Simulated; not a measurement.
**CdS: response to strain**

The parent structure is CdS in the zinc blende structure (space group F-43m, No. 216).

```
CELL_PARAMETERS angstrom
      0.00000     2.96331     2.96331
      2.96331     0.00000     2.96331
      2.96331     2.96331     0.00000
ATOMIC_POSITIONS crystal
  S  0.75000 0.75000 0.75000
  Cd 0.00000 0.00000 0.00000
```

Cartesian axes are those of the cell as printed.

Strains are applied to the cell and any free atomic positions relax; under biaxial strain the out-of-plane vector relaxes too; under stress the whole cell relaxes.

All numbers come from plane-wave PAW DFT at the PBE level (unnamed code 420 eV), no spin-orbit coupling.

Notes on the quantities. energy relative to the base: free energy F; pressure: mean of the normal stresses, compression positive.

```json
[
 {"change": "base", "shortest interatomic distance": "4.850 bohr", "energy relative to the base": "0 meV/atom", "pressure": "0.00 GPa", "band gap": "1.04 eV"},
 {"change": "biaxial strain −2.41 %, plane normal [001], relaxed out of plane", "shortest interatomic distance": "4.827 bohr", "energy relative to the base": "+4.7 meV/atom", "pressure": "0.82 GPa", "band gap": "1.01 eV"},
 {"change": "biaxial strain +2.39 %, plane normal [110], relaxed out of plane", "shortest interatomic distance": "4.878 bohr", "energy relative to the base": "+7.9 meV/atom", "pressure": "-1.34 GPa", "band gap": "0.86 eV"},
 {"change": "isotropic strain −0.73 %", "shortest interatomic distance": "4.814 bohr", "energy relative to the base": "+2.1 meV/atom", "pressure": "1.24 GPa", "band gap": "1.09 eV"},
 {"change": "isotropic strain +1.96 %", "shortest interatomic distance": "4.945 bohr", "energy relative to the base": "+14 meV/atom", "pressure": "-2.72 GPa", "band gap": "0.91 eV"},
 {"change": "isotropic strain +4.69 %", "shortest interatomic distance": "5.077 bohr", "energy relative to the base": "+73 meV/atom", "pressure": "-5.35 GPa", "band gap": "0.73 eV"},
 {"change": "uniaxial strain ε_xx = −5.45 %", "shortest interatomic distance": "4.763 bohr", "energy relative to the base": "+17 meV/atom", "pressure": "3.31 GPa", "band gap": "1.06 eV"},
 {"change": "uniaxial stress, 1 GPa compression along z", "shortest interatomic distance": "4.841 bohr", "energy relative to the base": "+3.5 meV/atom", "pressure": "–", "band gap": "0.95 eV"},
 {"change": "tensor shear ε_xy = −0.95 %", "shortest interatomic distance": "4.845 bohr", "energy relative to the base": "+0.8 meV/atom", "pressure": "0.00 GPa", "band gap": "1.00 eV"},
 {"change": "uniaxial stress, 8 GPa compression along x", "shortest interatomic distance": "4.887 bohr", "energy relative to the base": "+0.237 eV/atom", "pressure": "–", "band gap": "zero"}
]
```

A biaxial case was relaxed in a doubled cell and then solved in the primitive one. A case with no gap was solved on a k-mesh chosen for an insulator, which is coarse for it. Beyond what the load breaks, stability against distortions was not tested. The final runs are not spin-polarised. Under uniaxial stress, 8 GPa compression along x the cell changed shape so far that it is another structure. A zero or small gap of CdS under uniaxial stress, 8 GPa compression along x can be the functional's error rather than a property of the material.
